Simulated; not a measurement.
# Response to strain in NiTe2

Take NiTe2 in the CdI2 type structure (space group P-3m1, No. 164; a = 3.849 Å, c = 5.289 Å; not spin-polarised; layered, stacked along the Cartesian z axis; relaxed with 0.1 eV smearing) as the base. Axes: x lies along a and z along c of the hexagonal cell.

Strains are applied to the cell and any free atomic positions relax; under biaxial strain the out-of-plane vector relaxes too.

All numbers come from r2SCAN+rVV10 (plane waves to 500 eV, PAW, spin-orbit coupling left out).

Notes on the quantities. pressure: mean of the normal stresses, compression positive; energy relative to the base: free energy F.

```csv
change,volume per atom,pressure,energy relative to the base
base,22.61 Å³,0.0 GPa,0 meV/atom
"biaxial strain −4.93 %, plane normal [001], relaxed out of plane",22.33 Å³,4.0 GPa,–
isotropic strain −1.34 %,21.72 Å³,2.8 GPa,+7.4 meV/atom
isotropic strain +2.73 %,24.52 Å³,-4.0 GPa,+26 meV/atom
isotropic strain +4.98 %,26.16 Å³,-6.3 GPa,+80 meV/atom
uniaxial strain ε_xx = −1.90 %,22.19 Å³,1.5 GPa,+3.6 meV/atom
```

Stability against distortions was not tested. Starting moments died away, wholly or in part, for the base; another magnetic solution may exist. All final runs are without spin polarisation.

The program is an electronic-structure code.
